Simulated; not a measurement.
This concerns the formation energy of InP (Imm2) from the elements. Reaction: P (black phosphorus) + In (I4/mmm) → InP (Imm2). Negative: the products are lower in energy. The value is per atom of the solid.

InP (Imm2), 4 atoms in the cell, strained: lattice held at the given values, k-point mesh 5×7×7 on the run's own vectors.
```xyz
4
Lattice="5.6500 0.0000 0.0000 0.0000 3.9952 0.0000 0.0000 0.0000 4.3109" Properties=species:S:1:pos:R:3 pbc="T T T"
In    -0.0444     0.0000     0.0000
P      1.4569     1.9976     0.0000
In     2.7806     1.9976     2.1554
P      4.2819     3.9952     2.1554
```

P (black phosphorus, Cmce), 4 atoms in the cell, k-point mesh 10×8×10 on the run's own vectors. Conventional cell: a = 3.3232 Å, b = 10.1915 Å, c = 4.1583 Å, α = β = γ = 90.00°.

In (I4/mmm), 1 atom in the cell, k-point mesh 24×24×24 on the run's own vectors. Conventional cell: a = 3.3743 Å, b = 3.3743 Å, c = 4.5820 Å, α = 90.00°, β = 90.00°, γ = 90.00°.

Plane-wave PAW calculations with the program, its PAW set soft_1, cutoff 420 eV, 500 eV for r2SCAN. The structures are at rest with PBE+D3(BJ), within the held lattices; other levels are single points on them. HSE06 runs on coarser k-point meshes, mended by the PBE difference between the two meshes. Some cells are metallic or hold partly filled levels, where a hybrid on a coarse mesh is less sure. Neutral cells; Fermi-Dirac smearing of at most 0.10 eV in the solids, energies taken to zero width. The lattices are those relaxed with PBE+D3(BJ) or held as stated, so at other levels the solids can be strained, which adds to the spread. A dispersion term (D3(BJ), or D4 for r2SCAN) was computed beside these levels and is taken off wherever the name lacks it. Space groups of crystals are read within 0.01 Å. Static lattices, no vibrational contributions. The runs are scalar-relativistic, without spin-orbit coupling.

Question: What value does PBE+D3(BJ) give?

Answer: -0.16 eV/atom, for P (black phosphorus) + In (I4/mmm) → InP (Imm2).

Question: List the value at the remaining levels and say how far they part.

Answer: 
```
Level      value (eV/atom)  less PBE+D3(BJ)
---------  ---------------  ---------------
r2SCAN               -0.36            -0.20
r2SCAN+D4            -0.35            -0.19
HSE06                -0.32            -0.16
```

The levels shown span 0.20 eV/atom, from r2SCAN (-0.36) to PBE+D3(BJ) (-0.16).
